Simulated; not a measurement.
Input and output of a self-consistent single point for HgI (I4/mmm, 4 atoms in the cell) (unnamed code).

Method of the run: PBE0, default PAW files made with PBE (plane waves; the unnamed code).

```
CELL_PARAMETERS angstrom
     -2.50961     2.50961     5.82639
      2.50961    -2.50961     5.82639
      2.50961     2.50961    -5.82639
ATOMIC_POSITIONS crystal
  Hg 0.88844 0.88844 0.00000
  Hg 0.11156 0.11156 0.00000
  I  0.65442 0.65442 0.00000
  I  0.34558 0.34558 0.00000
```

Reference input (self-consistent single point, DFT, PBE0, plane waves, default PAW files made with PBE): basis.ecutwfc = 420 eV; kpoints.mp_grid.grid = 4 4 4; kpoints.mp_grid.shift = 0.5 0.5 0.5; hamiltonian.xc = pbe0; hamiltonian.pseudopotentials = {kind: paw} (the program's default PAW files); scf.occupations.method = fixed. This run's input differs from it in these lines:

```diff
@@ -24,2 +24,4 @@
     method: fixed
+  exx:
+    singularity: regularized
 output:
```

Output, abridged:

```
   [... inner SCF lines left out ...]
SCF 1 stopped early in 3 iterations: F = -42653.732000 eV  dr2 = 5.28e-5
Functional: x = 0.75 pbe(κ = 0.804, μ = 0.2195149727645171) + 0.25 exact, c = pbe(β = 0.06672455060314922)
Exchange kernel: α = 0.2500, full range, Gygi–Baldereschi correction, v(0) = 18123.6685 eV·Å³, q-mesh 4×4×4, nearest image of the exchange supercell L = 20.08 …
SCF 2 stopped early in 6 iterations: F = -42662.242050 eV  dr2 = 7.32e-6
hybrid outer 1: dexx = +2.939e-2 eV, tail = 1.05e-4 eV
   [... lines left out ...]
hybrid outer 2: dexx = +2.303e-6 eV, tail = 8.25e-8 eV, Δε = 3.05e-3 eV (about 9.90e-5 eV left of the loop's levels), ΔF = 8.49e-3 eV/Å (tail 1.30e-3)
Exchange kernel: α = 0.2500, full range, Gygi–Baldereschi correction, v(0) = 18123.6685 eV·Å³, q-mesh 4×4×4, nearest image of the exchange supercell L = 20.08 …
SCF 4 converged in 2 iterations: F = -42662.242128 eV  dr2 = 5.30e-10
hybrid outer 3: dexx = +1.878e-9 eV, tail = 1.15e-9 eV, Δε = 2.28e-4 eV (about 3.75e-5 eV left of the loop's levels), ΔF = 4.58e-4 eV/Å (tail 3.82e-4)
the search or the solves at the SCF's close seem to have found levels that the self-consistency loop had missed (the run counts 1) …
hybrid SCF converged: 3 outer / 14 inner (+3 warm-up), last move |dexx| = 1.88e-9 eV, tail = 1.15e-9 eV
Stability not checked (fock_operator)
Free energy (F): -42662.242128 eV
Frozen-core exchange: fock
Internal energy: -42662.242128 eV  (E = F + TS)
E sigma→0 (E₀):  -42662.242128 eV
Fermi energy:    5.447967 eV
--- Forces (eV/Å), atoms counted from 1 ---
   [... lines left out ...]
  atom   4  I      0.00000000     0.00000000    -0.02311223
--- Stress (GPa, compression-positive) ---
        0.670835       0.000000       0.000000
        0.000000       0.670835       0.000000
        0.000000       0.000000       1.254630
  P = ⅓ Tr σ = 0.8654 GPa (8.654 kbar)
  The stress holds the Pulay correction. Without it, at fixed plane waves, as pw.x and ABINIT print it: P = 0.8109 GPa
```

The run converged, with 17 iterations in all over 4 SCF loops. Against the reference run the pressure moves little (0.91 to 0.87 GPa), the largest force stays at 0.100 eV/Å and the gap on the mesh goes from 3.589 to 3.607 eV.

The starting cell comes from a database of computed structures (which also holds hypothetical and non-ambient phases and stackings), without a prior relaxation at this level. Its lattice was rescaled by a random factor within 2.5 % of one. Spin-orbit coupling is off. The unnamed code's pressure includes its estimate of the finite-basis (Pulay) stress. The shifted mesh does not hold Γ, so a gap read on it misses any band edge there.

Cost on one core of a shared machine: roughly 80 s.

Keys are those of the unnamed code.
